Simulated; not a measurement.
We consider YSF (P4/nmm, No. 129, 6 atoms in the cell; start mp-10086), described by PBEsol (PAW).

Settings: plane-wave cutoff 500 eV, 10×10×6 k mesh (along the axes of the cell as run), Fermi–Dirac smearing 0.05 eV, scalar-relativistic PAW data made under PBE.

Cell (relaxed at this level):

```
YFS
1.0
    3.73606     0.00000     0.00000
    0.00000     3.73606     0.00000
    0.00000     0.00000     6.77110
Y S F
2 2 2
Direct
  0.00000   0.50000   0.22720
  0.50000   0.00000   0.77280
  0.00000   0.50000   0.64276
  0.50000   0.00000   0.35724
  0.00000   0.00000   0.00000
  0.50000   0.50000   0.00000
```

Q: Predict the band gap.

A: 
band gap: 1.11 eV (on the SCF k mesh)

Note: the relaxation could not lower the start's symmetry, so the cell can be a saddle point above a distorted one.

Spin–orbit coupling is not included.

Static lattice: no zero-point or thermal effects.

The result took very roughly 100 core-seconds.

A start named mp-… is a Materials Project structure, which need not be a measured phase.
